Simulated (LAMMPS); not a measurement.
Melts of Fe (bcc) with 25 % of Fe sites V cooled to 300 K at several rates.

Level of theory: classical MD, pair style eam/fs, file VFe_mm.eam.fs; code LAMMPS. This potential was made for Fe impurities in vanadium, so an Fe-rich alloy lies outside its intended use. It makes the glass denser than the bcc crystal (11.95 against 12.42 Å³/atom after relaxation at 0 K, for the slowest cooling), which shouldn't be taken as a property of the real alloy. Energies are differences between the relaxed glass and the relaxed bcc crystal with V on random sites.

| cooling rate (K/s) | energy above the crystal | state | density | coordination number of Fe by V | rough cost |
|---|---|---|---|---|---|
| 1e+12 | 0.051 eV/atom | glass | 7.53 g/cm³ (one sample) | 4.16 (counted to 3.46 Å) | 60 core-minutes |
| 1e+13 | 0.059 eV/atom | glass | 7.52 g/cm³ (one sample) | 4.09 (counted to 3.46 Å) | 20 core-minutes |
| 1e+14 | 0.080 eV/atom | glass | 7.47 g/cm³ (one sample) | 3.99 (counted to 3.46 Å) | 7 core-minutes |

Costs are rough and include melting and analysis.
